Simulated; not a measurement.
The reference is MoSe$_{2}$ in the 2H-MoS2 type structure (space group P6_3/mmc, No. 194; a = 3.305 Å, c = 13.096 Å; layered, stacked along the Cartesian z axis).

Structures relaxed with r2SCAN+rVV10, no spin-orbit coupling.

Base:

Simulated powder pattern, Cu Kα1, λ = 1.54056 Å (kinematic, ideal powder, no thermal factors, no anomalous dispersion; the 14 strongest lines at most, above 2 %, up to 2θ = 90°):

| 2θ (°) | I/Imax (%) | hkl |
|---|---|---|
| 13.51 | 55 | (002) |
| 31.22 | 40 | (100) |
| 34.16 | 8.5 | (102) |
| 37.54 | 100 | (103) |
| 46.98 | 48 | (105) |
| 55.56 | 30 | (110) |
| 56.14 | 9.7 | (008) |
| 57.46 | 7.3 | (112) |
| 65.65 | 9.0 | (108) |
| 68.99 | 16 | (203) |
| 71.55 | 4.8 | (116) |
| 75.66 | 11 | (205) |
| 82.95 | 19 | (118) |
| 88.97 | 9.2 | (1 0 11) |

Now apply this change: every Se is replaced by S, then cell and atoms are relaxed.

After the change:

Simulated powder pattern, Cu Kα1, λ = 1.54056 Å (kinematic, ideal powder, no thermal factors, no anomalous dispersion; the 14 strongest lines at most, above 2 %, up to 2θ = 90°):

| 2θ (°) | d (Å) | I/Imax (%) | hkl |
|---|---|---|---|
| 14.23 | 6.218 | 100 | (002) |
| 32.56 | 2.748 | 28 | (100) |
| 33.37 | 2.683 | 15 | (101) |
| 35.69 | 2.513 | 15 | (102) |
| 39.30 | 2.290 | 75 | (103) |
| 43.64 | 2.073 | 5.8 | (006) |
| 49.38 | 1.844 | 37 | (105) |
| 58.09 | 1.587 | 19 | (110) |
| 59.41 | 1.554 | 6.0 | (008) |
| 60.14 | 1.537 | 13 | (112) |
| 72.40 | 1.304 | 12 | (203) |
| 75.39 | 1.260 | 6.6 | (116) |
| 79.66 | 1.203 | 9.0 | (205) |
| 87.85 | 1.110 | 12 | (118) |

The indices refer to each structure's own conventional cell; one index is shown for lines that coincide.

Stability against distortions was not tested.
